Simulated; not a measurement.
BaHfO3: band gap against strain

BaHfO3 (cubic perovskite, Pm-3m, 14.884 Å³/atom at rest) under an equal strain ε in the (111) plane with the normal axis free, as in a coherent film. PBE in a plane-wave DFT program (PAW, default set), 420 eV, 8×8×8 Γ-centred mesh, Fermi-Dirac smearing 0.05 eV; ions are relaxed within the symmetry of each cell. Gaps are the smallest over the k-mesh and a band path, without spin-orbit coupling; in all rows the valence edge lies at about 1.3 Å⁻¹ from Γ and the conduction edge at Γ.

Here s stands for strain and Eg for gap.

| strain (%) | gap (eV) |
|---|---|
| -2.50 | ? |
| -1.50 | 3.56 |
| -1.00 | 3.58 |
| -0.50 | 3.61 |
| 0.00 | 3.62 |

The 4 complete rows are fitted with a straight line, Eg against s. Means: s -0.75000, Eg 3.593. About the means, the sum of products is 0.052500 and the sum of squares of s is 1.2500; the slope is their ratio. Least squares gives Eg = 3.624 + 0.0420·s. Residuals (row less fit): -0.001, -0.002, 0.007, -0.004; standard error 0.006 (degrees of freedom: 2). Over these rows the gap moves by 4.2 ± 0.5 eV per unit strain.

Question: Predict the withheld Eg at s = -2.50 from the fit, and compare with the calculation.

Answer: Eg = 3.624 + 0.0420 × (-2.5) = 3.519 eV. The calculation gives 3.48 eV, 0.039 eV below the prediction (27.9 % of the range of Eg in the table). The row lies outside the fitted rows, so this is an extrapolation. The fitted rows scatter only by rounding.

One order more, fitted to all 6 runs of the series, follows each within 0.01, so the miss is the next term of a smooth law. The primitive cell can neither tilt nor turn polar against its symmetry, as such crystals can under strain. Spin-orbit coupling is left out, which can shift this property for BaHfO3. Rows are the converged runs of the series near zero and its far end; series whose fitted rows scatter by over a few per cent of the range, as at a crossing or softening among them, aren't shown in this form. Most that stay on the fit to the last digits aren't either.
